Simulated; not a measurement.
Layer couplings of AlN

Some of 22 computed stackings. The model is E = E0 − Σ J_n ⟨s_i s_(i+n)⟩ a layer, n up to 3.

Levels used, each named beside its values: PBE (plane waves to 420 eV, PAW); HSE06 (plane waves to 420 eV, PAW). Geometries and values that name no level are of the first. No spin–orbit coupling; PBE gaps are too small against experiment. HSE06 ran on meshes of its own (6×6×6, 6×6×3); its edges and gaps are taken over the mesh and over extra points off it, mostly where PBE has its edges.

| Hägg sequence | E − E(3C) (meV a layer) |
|---|---|
| -----+-++ | -17.7 |
| ------+--+ | -15.8 |
| ----+ | -15.8 |
| + | 0.0 |
| --+ | -27.5 |
| --++ | -20.5 |
| ---+++ | -13.3 |
| -+ | -42.9 |
| ----+++ | -11.4 |

Q: Fit the couplings to all stackings.

A: J1 = -21.1, J2 = +0.6, J3 = 0.0 meV, rms error 0.4 meV a layer.
